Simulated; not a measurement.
# TiAl: response to strain

Take TiAl (space group P4/mmm, No. 123; a = 2.7662 Å, c = 4.0021 Å; relaxed with 0.1 eV smearing) as the base. Axes: x, y, z lie along a, b, c of the conventional cell.

Strains are applied to the cell and any free atomic positions relax; under biaxial strain the out-of-plane vector relaxes too.

Calculations: LDA (PAW, no SOC).

Candidates:
(a) biaxial strain +1.00 %, plane normal [001], relaxed out of plane
(b) biaxial strain −0.50 %, plane normal [001], relaxed out of plane
(c) biaxial strain −2.00 %, plane normal [001], relaxed out of plane
(d) biaxial strain −3.00 %, plane normal [001], relaxed out of plane
(e) biaxial strain +3.00 %, plane normal [001], relaxed out of plane

### Question
Order them by out-of-plane strain, highest first.

### Answer
(d) biaxial strain −3.00 %, plane normal [001], relaxed out of plane (+3.22 %), (c) biaxial strain −2.00 %, plane normal [001], relaxed out of plane (+2.15 %), (b) biaxial strain −0.50 %, plane normal [001], relaxed out of plane (+0.55 %), (a) biaxial strain +1.00 %, plane normal [001], relaxed out of plane (-1.14 %), (e) biaxial strain +3.00 %, plane normal [001], relaxed out of plane (-3.62 %)

No phonon test of stability was made. The final runs are not spin-polarised.
